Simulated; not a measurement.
Consider W in the bcc (W type) structure (space group Im-3m, No. 229; a = 3.184 Å; relaxed with 0.1 eV smearing). Axes: x, y, z lie along the cube axes.

Calculations: DFT with PBE, PAW potentials and a 420 eV plane-wave cutoff, no spin-orbit coupling, earlier PAW set.

For the base:

| Item | Value |
|---|---|
| Pressure | 0.0 GPa |
| Shortest interatomic distance | 2.757 Å |

Perturbation: strain tensor (xx, yy, zz, yz, xz, xy) = (+0.82, −0.78, −3.19, +1.03, −0.48, −0.06) %; the atoms relax in the strained cell.

Q: Estimate the effect on the pressure.

A: The pressure (mean of the normal stresses, compression positive) goes from zero to 10.7 GPa.

Q: What happens to the shortest interatomic distance?

A: The shortest interatomic distance shrinks by 0.055 Å to 2.702 Å.

Q: How does this affect the energy relative to the base?

A: The energy rises by 34 meV/atom.

No phonon test of stability was made. All final runs are without spin polarisation.
